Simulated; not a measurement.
A run: BP with a change (biaxial strain −1.25 %, plane normal [111], relaxed out of plane); the program, PBEsol, PAW, cutoff 420 eV, spin-orbit coupling left out.

Input:

Input:
```yaml
crystal:
  lattice:
    - [3.1563052457, 0, 0]
    - [1.5781526229, 2.7334405249, 0]
    - [1.5781526229, -0.9111468416, 2.6260449562]
  atoms:
    - { symbol: B, position: [0, 0, 0] }
    - { symbol: P, position: [0.5, 0.25, 0.75] }
basis: { ecutwfc: 420, ecutrho_ratio: 4, xc_grid: 2, fft_grid_basis: typed }
kpoints: { mp_grid: { grid: [13, 13, 13] } }
hamiltonian:
  xc: pbesol
  dispersion: none
  pseudopotentials: { kind: paw }
scf: { occupations: { method: fermi_dirac, width: 0.05 } }
relax: { f_tol: 0.005, max_steps: 50, cell: { stress_tol: 0.01, fix: [a, b, gamma] } }
output: { forces: true, stress: true }
checkpoint: { write: state.ck, write_every: 1000 }
```

Output (explanatory and most iteration lines left out):

```
Relaxation: its limit of steps is 50 (relax.max_steps)
Pseudopotential: B, paw, valence charge 3
Pseudopotential: P, paw, valence charge 5
Crystal: 2 atoms, lattice volume = 22.656 Å³
Basis set: ecut = 420 eV, 435 PW (Γ), exchange–correlation on 48×48×48 points (8 copies of the dense FFT grid, shifted against one another)
Bands: 8, of which v1, the nominal top of the filled ones, is band 4 counted from 1 (3 counted from 0)
Symmetry: 6 space group operations
Space group: R3m (ITA 160), of the structure as read, at distance tolerance 2.8e-5 Å
k-points: 231 of 2197 (time reversal used)
Functional: x = pbesol(κ = 0.804, μ = 0.12345679012345678), c = pbesol(β = 0.046)
SCF iter   1: F=—  HF=-893.579237 eV  |F-HF|=—  |Δ(HF+E_count)|=         —  Δρ=4.71e-3  dr2=5.97e-3  ethr=1.77e-3  ⟨swp⟩=6.1  Hψ=17149  notcnv=0
SCF iter   2: F=—  HF=-893.577856 eV  |F-HF|=—  |Δ(HF+E_count)|=   1.38e-3  Δρ=1.68e-3  dr2=6.67e-4  ethr=7.47e-5  ⟨swp⟩=2.1  Hψ=4304  notcnv=0
SCF 1 converged in 6 iterations: F = -893.577708 eV  dr2 = 2.45e-8
relax step   1: F+E_penalty+E_count = -893.57770816 eV  Δ(F+E_penalty+E_count) = +0.000e0 eV  max|allowed force component| = 1.775e-1 eV/Å  Δτ_max = 0.0000 Å  P = +3.403 GPa  Ω = 22.656 Å³  fix = [a, b, gamma]  reactions: a +6.130, b +6.130 GPa  (6 SCF iters, dr2 threshold 1.00e-7 eV, accepted)
[... steps on the carried basis left out ...]
relax step   5: F+E_penalty+E_count = -893.57897862 eV  Δ(F+E_penalty+E_count) = +1.136e-6 eV  max|allowed force component| = 2.385e-6 eV/Å  Δτ_max = 0.0000 Å  P = +3.984 GPa  Ω = 22.577 Å³  energy of the carried Pulay correction = +6.959e-5 eV  fix = [a, b, gamma]  reactions: a +5.976, b +5.976 GPa  (2 SCF iters, dr2 threshold 1.54e-9 eV, accepted)
Crystal: 2 atoms, lattice volume = 22.577 Å³
SCF iter   1: F=—  HF=-893.578910 eV  |F-HF|=—  |Δ(HF+E_count)|=         —  Δρ=9.61e-6  dr2=2.63e-9  ethr=1.37e-6  ⟨swp⟩=2.3  Hψ=22092  notcnv=0
SCF iter   2: F=—  HF=-893.578910 eV  |F-HF|=—  |Δ(HF+E_count)|=   1.88e-7  Δρ=4.88e-6  dr2=9.73e-10  ethr=3.29e-11  ⟨swp⟩=3.1  Hψ=3655  notcnv=0
SCF 6 converged in 6 iterations: F = -893.578910 eV  dr2 = 7.77e-15
SCF converged after 6 iterations
Free energy (F): -893.578910 eV
Internal energy: -893.578910 eV  (E = F + TS)
E sigma→0 (E₀):  -893.578910 eV
Entropy (-TS):   -0.000000 eV (-0.000 meV/atom)
Fermi energy:    10.231552 eV
--- Forces (eV/Å), atoms counted from 1 ---
  atom   1  B     -0.00000000    -0.00000000    -0.00004237
  atom   2  P      0.00000000     0.00000000     0.00004237
--- Stress (GPa, compression-positive) ---
        5.974736      -0.000000      -0.000000
       -0.000000       5.974736      -0.000000
       -0.000000      -0.000000      -0.008490
  P = ⅓ Tr σ = 3.9803 GPa (39.803 kbar)
--- Relaxed structure (5 steps of the walk, 5 accepted, 1 SCFs on fresh bases) ---
  cell:  # Å, volume = 22.5772 Å³
    - [3.156305245714847, -2.886764520189623e-11, -4.0064299764247744e-11]
    - [1.5781526228824234, 2.7334405248727083, -3.7380251250925756e-11]
    - [1.578152622882307, -0.9111468416268727, 2.616870486393435]
  atoms:
    - { symbol: B, position: [-0.0009761599426315414, 0.0004880799713157707, 0.0014642399139473121] }
    - { symbol: P, position: [0.5009761599426316, 0.24951192002868428, 0.7485357600860527] }
```

No phonon test of stability was made. The cell was made from BP in the zinc blende structure (space group F-43m, No. 216) by this change: biaxial strain −1.25 %, plane normal [111], relaxed out of plane.
